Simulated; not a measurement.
AlP (F-43m), r2SCAN with spin-orbit coupling, rigid bands: N_v = 5.75e19 cm⁻³ at 300 K and a hole conductivity mass of 0.689 mₑ.

Task: For 1e16 holes per cm³ at 300 K, place the Fermi level, estimate the Seebeck coefficient of a parabolic band with constant τ, and give mobility and conductivity for τ = 10 fs.

Result: The level lies k_BT ln(N_v/p) = 0.224 eV above the valence-band maximum. S ≈ +(k_B/e)[ln(N_v/p) + 5/2] = 961 μV/K, against 990 μV/K from the full bands (mean over directions). μ = eτ/m = 25.5 cm²/(V·s) and σ = peμ = 0.0409 S/cm. τ is assumed, not computed.

Band transport and this doping are assumed; polarons and phonon drag are left out. Geometry: cell and atoms relaxed with PBEsol.
